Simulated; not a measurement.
Consider a (111) superlattice of 6 double layers of CdTe and 9 of HgTe (both in the zinc blende type), in-plane lattice that of CdTe; the cell holds Cd6Te15Hg9.

Level of theory: PBE (plane waves to 420 eV, PAW). Scalar-relativistic, without spin–orbit coupling; with elements this heavy it can move edges by tenths of an eV. Its k-point mesh 9×9×1, Fermi–Dirac width 0.01 eV.

Predict its period and gap.


- period = 57.59 Å
- in-plane lattice vector = 4.681 Å
- strain of bulk HgTe held on this lattice, in plane and along the normal = -0.46 %, then +0.35 %
- PBE gap of the superlattice over the mesh and listed points off it = under 0.05 eV, a closing that PBE's small gaps can cause
